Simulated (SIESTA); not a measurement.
**Worked example: self-consistent single point of ZnSnP2 (I-42d, 8 atoms in the cell) in SIESTA**

Method: GGA PBE, numerical atomic orbitals DZP, PseudoDojo PBE standard norm-conserving potentials (rewritten from UPF to PSML) (SIESTA 5.4.2).

This input was run:

```
# files in the folder: Zn.psml Sn.psml P.psml (PseudoDojo PBE standard)
SystemName  ZnSnP2
SystemLabel siesta

NumberOfAtoms                8
NumberOfSpecies              3
%block ChemicalSpeciesLabel
  1 30 Zn
  2 50 Sn
  3 15 P
%endblock ChemicalSpeciesLabel
LatticeConstant              6.837964 Ang
%block LatticeVectors
    -0.407542216    0.407542216    0.817201728
     0.407542216   -0.407542216    0.817201728
     0.407542216    0.407542216   -0.817201728
%endblock LatticeVectors
AtomicCoordinatesFormat      Fractional
%block AtomicCoordinatesAndAtomicSpecies
     0.750000000    0.250000000    0.500000000  1
     0.000000000    0.000000000    0.000000000  1
     0.250000000    0.750000000    0.500000000  2
     0.500000000    0.500000000    0.000000000  2
     0.375000000    0.353620000    0.478620000  3
     0.646380000    0.125000000    0.021380000  3
     0.875000000    0.896380000    0.521380000  3
     0.103620000    0.625000000    0.978620000  3
%endblock AtomicCoordinatesAndAtomicSpecies

XC.functional                GGA
XC.authors                   PBE
PAO.BasisSize                DZP
PAO.EnergyShift              0.01 Ry
MeshCutoff                   400 Ry
%block kgrid.MonkhorstPack
    4   0   0  0.0
    0   4   0  0.0
    0   0   4  0.0
%endblock kgrid.MonkhorstPack
OccupationFunction           FD
ElectronicTemperature        10 K

MaxSCFIterations             150
SCF.Mixer.Method             Pulay
SCF.Mixer.Weight             0.1
SCF.Mixer.History            6
SCF.DM.Tolerance             1.0E-04
Diag.ParallelOverK           true
WriteForces                  true
```

Output (repeated stretches shortened):

```
reinit: Reading from file input.fdf

reinit: System Name: ZnSnP2
reinit: System Label: siesta

coor:   Atomic-coordinates input format  =     Fractional

siesta: Atomic coordinates (Bohr) and species
siesta:      0.00000   5.26621   5.27989  1        1
siesta:      0.00000   0.00000   0.00000  1        2
siesta:      5.26621   0.00000   5.27989  2        3
siesta:      0.00000   0.00000  10.55978  2        4
siesta:      2.40792   2.63311   2.63995  3        5
siesta:     -2.63311   2.85829   7.91984  3        6
siesta:      2.85829   2.63311  13.19973  3        7
siesta:      7.89932   2.40792  -2.63995  3        8

siesta: System type = bulk

initatomlists: Number of atoms, orbitals, and projectors:      8   126   172

siesta: ******************** Simulation parameters ****************************
redata: Spin configuration                          = none
redata: Time-Reversal Symmetry                      = T
redata: Number of Atomic Species                    =        3
redata: Mesh Cutoff                                 =   400.0000 Ry
redata: Net charge of the system                    =     0.0000 |e|
redata: Min. number of SCF Iter                     =        0
redata: Max. number of SCF Iter                     =      150
redata: SCF convergence failure will abort job
redata: SCF mix quantity                            = Hamiltonian
redata: Mix DM or H after convergence               =   F
redata: Recompute H after scf cycle                 =   F
redata: Mix DM in first SCF step                    =   T
redata: No kicks to SCF
redata: DM Mixing Weight for Kicks                  =     0.5000
redata: Require Harris convergence for SCF          =   F
redata: Harris energy tolerance for SCF             =     0.000100 eV
redata: Require DM convergence for SCF              =   T
redata: DM tolerance for SCF                        =     0.000100
redata: Require EDM convergence for SCF             =   F
   [... lines left out ...]
diag: Parallel distribution                         =     1 x     1
diag: Used triangular part                          = Lower
diag: Absolute tolerance                            =  0.100E-15
diag: Orthogonalization factor                      =  0.100E-05
diag: Memory factor                                 =  1.0000

superc: Internal auxiliary supercell:     5 x     5 x     7  =     175
superc: Number of atoms, orbitals, and projectors:   1400  22050  30100

                        Single-point calculation

superc: Internal auxiliary supercell:     5 x     5 x     7  =     175
superc: Number of atoms, orbitals, and projectors:   1400  22050  30100

outcell: Unit cell vectors (Ang):
       -2.786759    2.786759    5.587996
        2.786759   -2.786759    5.587996
        2.786759    2.786759   -5.587996

outcell: Cell vector modules (Ang)   :    6.837964    6.837964    6.837964
outcell: Cell angles (23,13,12) (deg):    131.8989    131.8989     70.3887
outcell: Cell volume (Ang**3)        :    173.5861
new_DM -- step:     1
Initializing Density Matrix...

Attempting to read DM from file... Failed...
DM filled with atomic data:

InitMesh: MESH = 80 x 80 x 54 = 345600
InitMesh: Mesh cutoff (required, used) =   400.000   461.195 Ry

stepf: Fermi-Dirac step function
        iscf     Eharris(eV)        E_KS(eV)     FreeEng(eV)     dDmax    Ef(eV) dHmax(eV)
   scf:    1   -15689.332429   -16176.179097   -16176.179172  1.366273 -0.774099 81.705413
   scf:    2   -16489.480049   -16409.916075   -16409.916075  1.081176 -2.502718 11.921261
   scf:    3   -16414.770892   -16412.494240   -16412.494240  0.084056 -2.407229  8.036302
   scf:    4   -16415.510990   -16414.774321   -16414.774321  0.224913 -2.714492  0.856020
   scf:    5   -16414.810750   -16414.797353   -16414.797353  0.013287 -2.860094  0.488443
   scf:    6   -16414.796588   -16414.807492   -16414.807492  0.029523 -2.740222  0.588400
   scf:    7   -16414.820133   -16414.816559   -16414.816559  0.010719 -2.816581  0.020257
   scf:    8   -16414.816484   -16414.816537   -16414.816537  0.000727 -2.812796  0.054170
   scf:    9   -16414.816670   -16414.816621   -16414.816621  0.002517 -2.821333  0.005272
   scf:   10   -16414.816622   -16414.816622   -16414.816622  0.000369 -2.822487  0.003692
   scf:   11   -16414.816622   -16414.816622   -16414.816622  0.000087 -2.821798  0.000204
SCF Convergence by DM+H criterion
max |DM_out - DM_in|         :     0.0000866326
max |H_out - H_in|      (eV) :     0.0002041360
SCF cycle converged after 11 iterations

Using DM_out to compute the final energy and forces

siesta: E_KS(eV) =           -16414.8166

siesta: E_KS - E_eggbox =    -16414.8166

siesta: Atomic forces (eV/Ang):
     1   -0.002965   -0.003101    0.002843
     2   -0.003101   -0.002965    0.002843
     3   -0.001107   -0.001122    0.000402
     4   -0.001122   -0.001107    0.000402
     5   -0.276390    0.001097   -0.000916
     6    0.002741    0.280017   -0.002566
     7    0.280017    0.002741   -0.002566
     8    0.001097   -0.276390   -0.000916
   Tot   -0.000830   -0.000830   -0.000474
   Max    0.280017
   Res    0.113595    sqrt( Sum f_i^2 / 3N )
   Max    0.280017    constrained

Stress tensor Voigt[x,y,z,yz,xz,xy] (kbar):      -49.36      -49.36      -49.86        0.83        0.83       -0.07
(Free)E + p*V (eV/cell)   -16409.4507
Target enthalpy (eV/cell)   -16414.8166

siesta: Program's energy decomposition (eV):
siesta: Ebs     =     -2518.517520
siesta: Eions   =     18086.803520
siesta: Ena     =      1011.822212
siesta: Ekin    =      7863.707230
siesta: Enl     =     -4634.621857
siesta: Eso     =         0.000000
siesta: Edftu   =         0.000000
siesta: DEna    =        72.348077
siesta: DUscf   =         8.833012
siesta: DUext   =         0.000000
siesta: Ex      =     -2493.415671
siesta: Ec      =      -156.686105
siesta: Exc     =     -2650.101776
siesta: Eharris =    -16414.816622
siesta: Etot    =    -16414.816622
siesta: FreeEng =    -16414.816622

siesta: Atomic forces (eV/Ang):
siesta:      1   -0.002965   -0.003101    0.002843
siesta:      2   -0.003101   -0.002965    0.002843
siesta:      3   -0.001107   -0.001122    0.000402
siesta:      4   -0.001122   -0.001107    0.000402
siesta:      5   -0.276390    0.001097   -0.000916
siesta:      6    0.002741    0.280017   -0.002566
siesta:      7    0.280017    0.002741   -0.002566
siesta:      8    0.001097   -0.276390   -0.000916
siesta: ----------------------------------------
siesta:    Tot   -0.000830   -0.000830   -0.000474

siesta: Stress tensor (static) (eV/Ang**3):
siesta:    -0.030807   -0.000046    0.000515
siesta:    -0.000046   -0.030807    0.000515
siesta:     0.000515    0.000515   -0.031123

siesta: Cell volume =        173.586083 Ang**3

siesta: Pressure (static):
siesta:                Solid            Molecule  Units
siesta:           0.00033668          0.00033411  Ry/Bohr**3
siesta:           0.03091212          0.03067631  eV/Ang**3
siesta:          49.52667903         49.14887075  kBar
```

The run converged in 11 iterations.

The starting cell comes from a database of computed structures (which also holds hypothetical and non-ambient phases and stackings), without a prior relaxation at this level. Its lattice was rescaled by a random factor within 2.5 % of one. Values carry the incompleteness of an atom-centred basis. With a pressure of about 5 GPa the cell is away from its equilibrium volume at this level.

Cost on one core of a shared machine: roughly 60 s.
